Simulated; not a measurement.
# Band edges of zincblende InP (F-43m) under uniaxial stress along [110]

Cell and atoms are relaxed with PBEsol to each stress (compression positive); bands and masses by PBE with spin-orbit coupling, rigid bands (plane waves, PAW). Strains are changes of length against the unloaded cell.

```
CELL_PARAMETERS angstrom
      0.00000     2.93899     2.93899
      2.93899     0.00000     2.93899
      2.93899     2.93899     0.00000
ATOMIC_POSITIONS crystal
  In 0.00000 0.00000 0.00000
  P  0.25000 0.25000 0.25000
```

```tsv
stress (GPa)	strain [110] (%)	strain [1−10] (%)	strain [00−1] (%)	gap (eV)	mean mₑ*
-7.00	9.96	0.18	-6.05	0.275	-
-5.00	6.54	0.04	-3.83	0.331	-
-3.00	3.68	-0.01	-2.09	0.452	0.057
-1.00	1.16	-0.01	-0.64	0.583	0.062
0	0	0	0	0.641	0.064
1.00	-1.11	0.03	0.60	0.625	0.066
3.00	-3.23	0.09	1.71	0.544	0.068
```

[110] is the direction of the load. Masses are conductivity masses at 300 K in electron masses, harmonic means over x, y and z.

**Question.** From the two loads next to zero, find the Young modulus and the ratio of transverse to axial strain, taking [1−10].

**Answer.** Between -1.00 and 1.00 GPa the strain along [110] changes by -2.27 % and that along [1−10] by 0.04 %. The modulus is 2.00/0.0227 = 88 GPa and the ratio of the strains -0.02, a Poisson ratio of 0.02 (PBEsol, atoms relaxed).

**Question.** Is the response still linear at the largest tension?

**Answer.** The modulus predicts 7.95 % at -7.00 GPa; the table has 9.96 %, so the crystal is softer there.

**Question.** How fast does the gap move on either side of zero load?

**Answer.** Under tension, (0.583 − 0.641) eV over -1.00 GPa = 58 meV/GPa, or about -5.0 eV per unit strain; under compression, averaged up to the largest load (the first GPa is flatter), (0.544 − 0.641) eV over 3.00 GPa = -32 meV/GPa, or about 3.0 eV per unit strain. The two slopes part by 90 meV/GPa; gaps are resolved to about 0.01 eV, which allows 13 meV/GPa, so they differ, even in sign: the gap has a turning point near zero load.

Masses are those of dilute carriers in rigid bands with one relaxation time, without polarons. Third decimals of gaps are kept for the arithmetic. Every relaxation keeps the zincblende phase (space group Imm2 under this load), so a transition, a distortion that breaks the symmetry or fracture can't show.
